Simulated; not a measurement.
Cubic perovskite BaLiF3: smallest direct gap on the k points sampled by level of theory

No measured value is used here.

| level (code) | value (eV) | cell (Å³/atom) |
|---|---|---|
| LDA+SOC | 6.51 | 12.75 |
| BLYP | 6.92 | 12.75 |
| PBEsol | 6.62 | 12.41 |
| r²SCAN+SOC | 7.36 | 12.62 |
| B3LYP (VWN-RPA form) | (withheld) | 12.75 |
| HSE06+SOC | 8.68 | 12.75 |
| PBE0 | 9.50 | 12.74 |
| G0W0@HSE06 | (withheld) | 12.75 |
| G0W0@PBEsol | (withheld) | 12.75 |

What belongs in the gaps?


- B3LYP (VWN-RPA form), value (eV): 9.13
- G0W0@HSE06, value (eV): 11.31 ± 0.02
- G0W0@PBEsol, value (eV): 10.51 ± 0.008

Computed values are for a static lattice. Spin–orbit coupling is included only where a level's name says +SOC; with heavier elements it mostly lowers gaps and can invert bands.  A ± on a computed value is a rough bar: the spread of its extrapolation, a floor set from checks against published values, or a statistical error. PBEsol, r²SCAN+SOC, PBE0: the relaxation could not lower the start's symmetry, so the cell can be a saddle point above a distorted one. G0W0@HSE06: GW on a hybrid start was not checked against another program. Values are at a fixed cell, not relaxed at this level and not confirmed as the measured one; PBEsol at the level's own equilibrium cell; r²SCAN+SOC at the level's own equilibrium cell; PBE0 at the level's own relaxed cell. Cutoffs and k meshes differ between the levels. The program's density-functional and Hartree–Fock values are scalar-relativistic unless marked +SOC, with PAW data made under PBE.
